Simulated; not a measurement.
Base system: Ag2O (space group Pn-3m, No. 224).

```yaml
crystal:
  lattice:
    - [4.81239, 0.00000, 0.00000]
    - [0.00000, 4.81239, 0.00000]
    - [0.00000, 0.00000, 4.81239]
  atoms:
    - { symbol: Ag, position: [0.75000, 0.25000, 0.75000] }
    - { symbol: Ag, position: [0.25000, 0.75000, 0.75000] }
    - { symbol: Ag, position: [0.75000, 0.75000, 0.25000] }
    - { symbol: Ag, position: [0.25000, 0.25000, 0.25000] }
    - { symbol: O, position: [0.00000, 0.00000, 0.00000] }
    - { symbol: O, position: [0.50000, 0.50000, 0.50000] }
```

Cartesian axes are those of the cell as printed.

Level of theory: PBE/PAW, no spin-orbit coupling.

Base values:

The pressure is 0.0 GPa.

Perturbation: tensor shear ε_xy = +1.67 % (engineering shear γ = 0.0334), atoms relaxed at fixed cell.

Problem. Predict the new largest internal atomic displacement.

Solution. The largest internal atomic displacement amounts to 0.036 Å.

Problem. What does the calculation give for the pressure after the change?

Solution. The pressure (mean of the normal stresses, compression positive) is still 0.0 GPa.

A case with no gap was solved on a k-mesh chosen for an insulator, which is coarse for it. The cells carry an imposed strain or load. Stability against distortions was not tested. No Hubbard U is applied, and correlation can decide whether such a compound is a metal. The final runs are not spin-polarised.
